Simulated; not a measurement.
The starting structures come from a database of crystals and need not be the phases stable at ambient conditions.

**Evanescent states of K3YV2O8 (P-3m1, not sure to be the ambient phase, 14 atoms a cell, 17.5 Å³ an atom, -5 GPa at this level) along the normal of (100)**

Method: r2SCAN (plane waves, PAW).

The gap is the functional's own, uncorrected, and κ follows it; spin-orbit coupling is left out.

Energies count from the valence-band top; κ is the least over a 6×4 mesh across the current.

```csv
E (eV),κ (1/Å),where
0.09,0.219,off Γ
0.26,0.338,Γ
0.42,0.365,Γ
0.59,0.387,Γ
0.77,0.404,Γ
0.94,(withheld),Γ
1.10,(withheld),Γ
1.27,(withheld),Γ
1.45,(withheld),Γ
1.61,(withheld),Γ
1.78,(withheld),Γ
1.96,(withheld),Γ
2.12,(withheld),Γ
2.29,(withheld),Γ
2.46,(withheld),Γ
2.63,(withheld),Γ
2.81,0.368,Γ
2.98,0.340,Γ
3.15,0.301,Γ
3.31,0.247,Γ
3.48,0.155,Γ
```

Some entries are withheld; supply them.


- 0.94, κ (1/Å): 0.418
- 1.10, κ (1/Å): 0.427
- 1.27, κ (1/Å): 0.434
- 1.45, κ (1/Å): 0.438
- 1.61, κ (1/Å): 0.440
- 1.78, κ (1/Å): 0.439
- 1.96, κ (1/Å): 0.435
- 2.12, κ (1/Å): 0.429
- 2.29, κ (1/Å): 0.419
- 2.46, κ (1/Å): 0.407
- 2.63, κ (1/Å): 0.390
